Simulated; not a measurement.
Levels about the gap of amorphous Zr30O60 (90 atoms in a cell of 1130 Å³, 5.43 g/cm³; zone centre alone, so wide bands show as single levels with stretches between that a denser mesh fills), at the geometry that PBE relaxed, where it gives 0.0 GPa on a denser mesh. The participation number counts the atoms over which a state spreads; weights are charges in smoothed Voronoi cells. The levels come from a single point, so bond lengths are those of that geometry. Method of the levels: PBE, scalar-relativistic without spin-orbit coupling. Sampling: the zone centre alone; Fermi-Dirac width 0.02 eV; no spin polarisation. At PBE the levels at the filled edge of the gap are localised (band-tail or defect states).

Preparation: random packing, a CHGNet melt and quench, and a DFT relaxation. O atoms were pushed apart under 1.9 Å during the dynamics, to hinder bonds among them. The hot cell started wider than the set density and was brought back towards it in steps. It is the lowest in DFT energy of 4 quenches. It is a model cell: composition and starting density were chosen by hand, and all elements were melted together. No dispersion term was used. A short ab initio anneal came between quench and relaxation. Its density started from a set value of 5.26 and ended at 5.43 g/cm³. Cooling (nominally 240 K/ps over its main leg) ran many orders faster than in experiment, which tends to leave more defects and strain. One small periodic cell is one sample of the glass; other quenches scatter about these values. Volume and shape were free in the relaxation.

```csv
"E - E(highest filled), eV",filling,participation number,largest on,weight O,weight Zr
-0.29,filled,30.1,"O, 3 neighbours",0.94,0.06
-0.27,filled,23.4,"O, 3 neighbours",0.94,0.06
-0.24,filled,20.5,"O, 2 neighbours",0.94,0.06
-0.18,filled,21.6,"O, 3 neighbours",0.95,0.05
-0.16,filled,23.5,"O, 3 neighbours",0.94,0.06
-0.12,filled,9.5,"O, 3 neighbours",0.95,0.05
0.00,filled,7.4,"O, 2 neighbours",0.94,0.06
3.49,empty,21.3,"Zr, 7 neighbours",0.36,0.64
3.63,empty,14.7,"Zr, 6 neighbours",0.34,0.66
3.77,empty,31.2,"Zr, 6 neighbours",0.35,0.65
3.78,empty,25.1,"Zr, 7 neighbours",0.34,0.66
3.92,empty,32.0,"Zr, 7 neighbours",0.33,0.67
3.92,empty,30.0,"Zr, 7 neighbours",0.31,0.69
3.93,empty,40.7,"Zr, 6 neighbours",0.33,0.67
```

Most localised among these is the filled level at +0.00 eV, on a O atom, which has 2 neighbours (Zr 1.96 Å, Zr 1.97 Å).
